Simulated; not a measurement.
Consider the following.

```xyz
2
Lattice="0.0000 1.8293 1.6876 1.8293 0.0000 1.6876 1.8293 1.8293 0.0000" Properties=species:S:1:pos:R:3 pbc="T T T"
B      0.0000     0.0000     0.0000
N      0.9147     0.9147     0.8438
```

Computed with PBE, rigid bands (plane waves, PAW, scalar-relativistic). Condition of this run: uniaxial stress along [001] of 45 GPa (compression positive) (the target of the relaxation). Cell: cell and atoms relaxed with PBEsol, then loaded as said.

Problem. Predict the hole conductivity mass (n e² τ/σ) at 300 K, by direction if it differs.

Solution. 0.53 (x), 0.53 (y), 0.64 (z) mₑ.

Problem. What conductivity effective mass do dilute electrons have at 300 K?

Solution. 0.32 (x), 0.32 (y), 0.77 (z) mₑ.

Problem. And the band gap?

Solution. 3.14 eV at this level; semilocal functionals usually fall short of the measured gap.

Rigid bands, one relaxation time for all states, no polarons. Spin-orbit coupling is left out. Geometry: cell and atoms relaxed with PBEsol.
